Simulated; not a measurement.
# Convergence test for a (100) slab of ZrB2 (cut from a parent of space group no. 191; 12 atoms in the cell)

```
ZrB2
1.0
    3.16752     0.00000     0.00000
    0.00000     3.55239     0.00000
    0.00000     0.00000    26.05820
Zr B
4 8
Cartesian
  2.38734   0.01102   8.91110
  0.77383   0.00859  11.64692
  2.36610   0.00280  14.41112
  0.77785  -0.00799  17.16657
  0.79002   1.76832   9.83963
  0.78817   1.75385   8.00427
  2.38647   1.77194  12.54887
  2.37440   1.80087  10.73569
  0.80594   1.76162  15.31896
  0.81399   1.75736  13.46107
  2.40402   1.78172  18.07616
  2.33699   1.79946  16.22845
```

Computed with PBEsol, PAW files made with PBE (plane waves).

The starting cell comes from a database of computed structures (which also holds hypothetical and non-ambient phases and stackings), without a prior relaxation at this level. The slab is cut from that crystal, and its faces are unrelaxed. Its atoms were displaced at random. Spin polarisation is off, though cut faces can carry moments; the slab shows no gap. In the base run, forces exceed 1 eV/Å. Without a gap the base run's mesh, 6 5 1, is coarse (it stands for a supercell whose shortest in-plane vector is 18 Å).

Held fixed: hamiltonian.xc = pbesol; hamiltonian.pseudopotentials = {kind: paw} (the program's default PAW files); scf.occupations.method = methfessel_paxton; scf.occupations.width = 0.05 eV.

ΔF is the free energy per atom less that of the last row (25 23 1).

The series runs over kpoints.mp_grid.grid = 1 1 1; 2 2 1; 3 2 1; 3 3 1; 4 4 1; 5 4 1; 6 5 1; 7 6 1; 8 8 1; 10 9 1; 12 10 1; 14 12 1; 16 15 1; 20 18 1; 25 23 1.

Task: From which setting on does the largest force stay within 0.005 eV/Å of the last one?

Result: Only the last setting itself: the one before it still differs by 0.023 eV/Å, so the series does not show convergence to this tolerance.

```tsv
kpoints.mp_grid.grid	ΔF (meV/atom)	largest force (eV/Å)	k-points	iterations
1 1 1	996.9	5.412	1	37
2 2 1	100.9	2.437	4	22
3 2 1	9.0	1.629	4	11
3 3 1	-1.46	1.790	5	14
4 4 1	1.87	1.816	10	13
5 4 1	5.0	1.926	11	14
6 5 1	4.3	1.936	16	12
7 6 1	0.96	1.952	22	10
8 8 1	3.2	1.873	34	11
10 9 1	2.1	1.789	46	11
12 10 1	-0.43	1.814	62	11
14 12 1	-0.22	1.863	86	10
16 15 1	0.30	1.856	121	9
20 18 1	0.21	1.822	182	10
25 23 1	0.00	1.845	288	11
```

Keys are those of the program.
